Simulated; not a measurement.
A stack in vacuum: Ag-slab (√7×√7) on hBN (3×3), twisted by 160.9° (the planes next to the gap being B/N below and Ag above; layers strained to one cell); the local minimum reached from a spacing of 3.1 Å, and another start can end elsewhere.

Method: PBE+D3(BJ) (plane waves to 420 eV, PAW). Spin–orbit coupling is left out. Its k-point mesh 5×5×1, Fermi–Dirac width 0.05 eV. A dipole correction is on.

Q: Predict its spacing, binding and band alignment.

A: The gap between facing atomic planes comes out as 3.29 Å. The step of the vacuum level across the stack (top less bottom) comes out as +0.74 eV and the in-plane strain of Ag-slab against the same thin slab relaxed alone comes out as -0.6 %. The interaction energy of the frozen layers is -27.6 meV/Å² and the interaction energy without the D3 term at this geometry is +4.6 meV/Å². The work functions of the lower and upper faces is 3.78 and 4.52 eV, the electron and hole barriers of hBN, by shifting the isolated sheet's edges rigidly with the potential inside it comes out as 2.55 and 2.13 eV and the work function of the free Ag-slab face is 4.49 eV. The electron barrier by the Schottky–Mott rule, from the layers frozen as in the stack is 3.37 eV.
